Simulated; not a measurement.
# MgS under a change: biaxial strain +1.50 %, plane normal [001], relaxed out of plane

Consider MgS in the rock salt structure (space group Fm-3m, No. 225; a = 5.1820 Å). Axes: x, y, z lie along the cube axes.

Modification: tensile biaxial strain of 1.50 % in the plane normal to [001], as in epitaxy on a mismatched substrate; the out-of-plane cell vector and the atoms relax.

The values are results of PBEsol (plane waves to 420 eV, PAW, without spin-orbit coupling), not measurements. Settings: 11×11×11 k-points, 0.05 eV Fermi–Dirac smearing.

* **Volume per atom**: 17.78 Å³ (base 17.39 Å³)
* **Space group**: I4/mmm (No. 139) (base Fm-3m (No. 225))
* **Energy relative to the base (free energy F)**: +3.9 meV/atom
* **Band gap**: 2.58 eV (base 2.73 eV)
* **Gap character**: indirect, Γ → M
* **Electron mass**: 0.50 mₑ along k, 0.30 mₑ across (at M) (base 0.53 mₑ along k, 0.29 mₑ across (at X))
* **Valence-band top at Γ (three highest levels, from the VBM)**: 0.00, 0.00, -0.10 eV (base 0.00, 0.00, 0.00 eV)
* **Out-of-plane strain**: -0.78 %
* **Ratio −ε⊥/ε∥**: 0.52
* **Mean in-plane stress (compression positive)**: -2.3 GPa

Masses are band curvatures over ±0.01 Å⁻¹ around the edge. Along k means along the line from Γ to the band edge. Whether these cells are dynamically stable was not tested. k-point labels follow each cell's own Brillouin zone.

The program is a quantum-chemistry and plane-wave code.
